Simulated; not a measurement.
A direct hop of interstitial N in epsilon TaN, neutral cell

System: interstitial N in epsilon TaN (neutral cell). Calculation: PBE, PAW (plane waves to 420 eV).

Settings: 72 host sites, the relaxed PBE lattice, a 2×2×3 k-point mesh shifted by half a step along c, smearing 0.10 eV, spin-restricted, no image-charge correction. No zero-point or tunnelling terms. Spin-orbit coupling is left out. Sites that were not tried may lie lower.

Barriers: single points on a 4×4×4 k-point mesh shifted by half a step along c at the bands' geometries.

| Route | Start site over the lowest site run (eV) | Hop (Å) | Forward barrier (eV) | Backward barrier (eV) | Neighbours at the start | Neighbours at the saddle | Saddle order | Forward, on the band's own sampling (eV) |
|---|---|---|---|---|---|---|---|---|
| N moves alone to another site | 0.00 | 2.26 | 3.23 | 3.23 | 4 N at 2.41, 2 N at 2.45; 4 Ta at 2.01 Å | 2 N at 2.12; 2 Ta at 1.92, 2 Ta at 2.21 Å | not checked, on a symmetry element | 3.23 |

Paths come from climbing-image nudged elastic band runs.  A band can be held on a symmetry element, so unchecked saddle points there may be too high. 1 more band gave no usable saddle point, so no competing route is compared here. The one barrier shown is for a hop between two equivalent sites, and doesn't by itself settle the barrier to long-range diffusion.

The whole set of runs took about 30 core-hours (a rough figure).
